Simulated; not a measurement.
Take SnS$_{2}$ in the CdI2 type structure (space group P-3m1, No. 164; a = 3.626 Å, c = 5.573 Å; layered, stacked along the Cartesian z axis) as the base.

Modification: a free-standing slab of 1 layer (3 atoms, 3 a layer) is cut normal to the stacking axis, with 15 Å of vacuum and the in-plane cell relaxed.

Levels (PAW): PBEsol-D3(BJ) (420 eV, spin-orbit coupling left out); r2SCAN (500 eV, without spin-orbit coupling); HSE06 (420 eV, no SOC).

At the geometry relaxed with PBEsol-D3(BJ), these levels gave the following band gaps, listed by size: (a) 1.52 eV, (b) 1.93 eV, (c) 2.43 eV.

Question: Match each gap to its level.

Answer: (a) PBEsol-D3(BJ); (b) r2SCAN; (c) HSE06.

Single points use the geometry relaxed with PBEsol-D3(BJ). HSE06 was sampled only on its mesh and at a few special points, so its gap is an upper bound. Whether these cells are dynamically stable was not tested.
